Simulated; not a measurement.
Starting geometry of a relaxation of a model of amorphous Si45N62 on silicon (001), as a relaxation without the moments of this run left it. It is a model cell: composition and starting density were chosen by hand.

```
N62Si101
1.0
   10.93973     0.00000     0.00000
    0.00000    10.93973     0.00000
    0.00000     0.00000    20.76244
Si N
101 62
Direct
  0.19876   0.08497   0.05807
  0.62321   0.31898   0.88122
  0.28849   0.62075   0.96860
  0.48716   0.82784   0.96163
  0.71659   0.02113   0.98030
  0.97540   0.36710   0.99005
  0.73507   0.62963   0.08338
  0.89350   0.93808   0.93483
  0.03027   0.23131   0.07829
  0.26380   0.87502   0.02770
  0.03171   0.74818   0.01864
  0.28820   0.44550   0.08019
  0.43141   0.28502   0.05492
  0.77801   0.99579   0.08548
  0.47391   0.71703   0.06825
  0.62418   0.36189   0.03746
  0.12801   0.37321   0.14511
  0.36826   0.14616   0.13121
  0.10518   0.86523   0.14875
  0.36106   0.60911   0.14239
  0.66954   0.44159   0.13956
  0.88135   0.14433   0.14328
  0.65098   0.87502   0.14432
  0.90560   0.67069   0.14499
  0.00799   0.02510   0.20948
  0.26266   0.26441   0.21208
  0.00581   0.51276   0.20617
  0.24571   0.74729   0.20591
  0.50114   0.01208   0.18877
  0.76691   0.28754   0.20518
  0.50985   0.51419   0.20792
  0.76947   0.77111   0.21894
  0.13463   0.14763   0.27973
  0.38529   0.39123   0.27811
  0.13065   0.62854   0.27674
  0.37778   0.88682   0.25584
  0.62641   0.15112   0.25755
  0.88544   0.40244   0.28240
  0.63032   0.64195   0.27578
  0.88552   0.91060   0.27565
  0.01919   0.28426   0.35216
  0.26217   0.00032   0.32894
  0.00238   0.76916   0.33058
  0.26931   0.52543   0.34773
  0.51218   0.25996   0.33742
  0.75317   0.04032   0.33000
  0.50511   0.78566   0.32910
  0.74673   0.52277   0.34931
  0.15515   0.41127   0.42454
  0.41663   0.09115   0.38985
  0.14769   0.86535   0.39309
  0.38390   0.68071   0.40419
  0.63435   0.37477   0.41417
  0.85395   0.17570   0.40097
  0.63091   0.91128   0.39406
  0.84461   0.69788   0.39645
  0.67145   0.96337   0.59837
  0.06372   0.84720   0.77647
  0.43506   0.13903   0.77233
  0.43340   0.23814   0.90032
  0.04438   0.66851   0.63669
  0.31369   0.60424   0.57807
  0.98145   0.16559   0.61502
  0.28936   0.96183   0.69852
  0.54846   0.37752   0.70194
  0.11990   0.95986   0.92637
  0.78968   0.40255   0.69079
  0.99320   0.00858   0.51432
  0.61064   0.54032   0.97127
  0.53074   0.96152   0.86743
  0.09299   0.46316   0.70048
  0.29171   0.78847   0.85247
  0.53763   0.07347   0.51642
  0.57272   0.90766   0.73222
  0.25437   0.57857   0.81212
  0.00766   0.20933   0.89804
  0.40456   0.84622   0.58053
  0.41437   0.36480   0.50517
  0.77809   0.75473   0.50893
  0.30973   0.17345   0.47523
  0.77682   0.81648   0.82168
  0.64795   0.63616   0.71885
  0.35107   0.42849   0.65219
  0.96874   0.24319   0.75040
  0.21016   0.20415   0.68530
  0.23564   0.06411   0.56241
  0.25148   0.34175   0.95063
  0.92104   0.91236   0.61055
  0.78802   0.54385   0.58407
  0.84881   0.33149   0.58769
  0.83393   0.00112   0.71639
  0.73502   0.23354   0.96176
  0.70427   0.26420   0.77445
  0.19220   0.80980   0.50569
  0.78034   0.19280   0.51602
  0.53668   0.61198   0.49473
  0.67393   0.52900   0.81771
  0.02132   0.58855   0.50960
  0.87460   0.65326   0.94855
  0.20874   0.30782   0.80962
  0.38394   0.71368   0.70276
  0.52139   0.94664   0.57165
  0.27602   0.32908   0.46149
  0.18338   0.46020   0.77880
  0.33553   0.83146   0.65571
  0.30728   0.32799   0.87230
  0.19293   0.93773   0.09299
  0.72808   0.67071   0.79197
  0.53675   0.44787   0.47427
  0.54259   0.75279   0.70632
  0.67852   0.09451   0.55030
  0.01713   0.88390   0.97838
  0.23373   0.00717   0.98035
  0.55230   0.23788   0.74599
  0.10385   0.29914   0.94757
  0.08143   0.90568   0.46930
  0.56623   0.51141   0.75538
  0.16089   0.66887   0.55367
  0.25286   0.76371   0.43228
  0.28931   0.20626   0.75910
  0.59336   0.94105   0.94513
  0.52879   0.01029   0.43801
  0.94124   0.59380   0.58334
  0.68701   0.96976   0.68317
  0.73990   0.61884   0.99809
  0.35983   0.45278   0.56782
  0.42110   0.84689   0.88673
  0.27983   0.91412   0.54422
  0.61949   0.74392   0.09525
  0.88900   0.89697   0.77532
  0.73307   0.80563   0.43197
  0.01096   0.76364   0.10346
  0.94881   0.39590   0.72317
  0.82830   0.16079   0.75251
  0.45981   0.10379   0.85495
  0.08598   0.10793   0.55877
  0.26102   0.47787   0.99574
  0.78024   0.85572   0.57417
  0.20695   0.35872   0.66320
  0.88249   0.27229   0.93935
  0.41869   0.85485   0.03580
  0.63744   0.90993   0.81030
  0.37087   0.24765   0.97830
  0.89049   0.10113   0.47379
  0.20213   0.73199   0.00712
  0.68603   0.62888   0.53093
  0.05410   0.16956   0.69105
  0.62884   0.48472   0.89260
  0.42844   0.69705   0.54860
  0.28171   0.09024   0.64148
  0.31207   0.70868   0.77778
  0.83841   0.79887   0.89880
  0.47851   0.65617   0.98292
  0.73986   0.26472   0.44210
  0.05873   0.24932   0.82037
  0.91227   0.68436   0.47304
  0.26753   0.63676   0.88734
  0.43729   0.99331   0.73803
  0.16293   0.87871   0.85639
  0.33142   0.58730   0.66199
  0.45319   0.21031   0.51545
  0.99793   0.05277   0.90226
  0.74434   0.55878   0.66539
```

All values below come from PBE, scalar-relativistic without spin-orbit coupling (plane waves to 420 eV, PAW). Sampling: the zone centre alone; Fermi-Dirac width 0.01 eV; collinear spin, started from moments on atoms (at the end a net moment of 0.0 μB, with unpaired spins of both signs, a broken-symmetry state; no other order was tried). The cell may change along c alone.

Neighbours within Si-Si 2.60 Å, Si-N 2.26 Å, N-N 1.70 Å count as bonded. Two cations that share two anions don't count as bonded, nor two that share one unless they lie closer than Si-Si 2.38 Å.

Task: What does the relaxation do?

Result: The energy falls by 0 meV/atom in 6 steps, and the largest force component goes from 0.14 to 0.020 eV/Å. The run converged. The volume changes by -0.0 %, to 2483.9 Å³ (the energy change holds a step of up to some meV/atom where a fresh plane-wave basis is taken at the new cell). Stress components of up to 3.1 GPa stay. Mean coordination at one set of cut-offs (Si counts both Si and N neighbours; crystal and film together): Si 3.82 to 3.82, N 3.03 to 3.03.

Task: Which 12 atoms move most, and how (Å, apart from the cell's own change and a common shift)?

Result: 
```
atom     dx     dy     dz
----  -----  -----  -----
Si14  -0.11   0.10   0.03
Si58  -0.01  -0.04   0.01
Si90   0.03   0.01  -0.02
Si22   0.02   0.01   0.01
Si5    0.01   0.00  -0.02
Si23  -0.01  -0.02   0.02
Si64  -0.02  -0.01   0.01
Si75  -0.02   0.01   0.00
N140   0.00   0.01  -0.01
Si97   0.00  -0.01  -0.01
Si9    0.00   0.00  -0.02
N132  -0.01   0.01   0.00
```
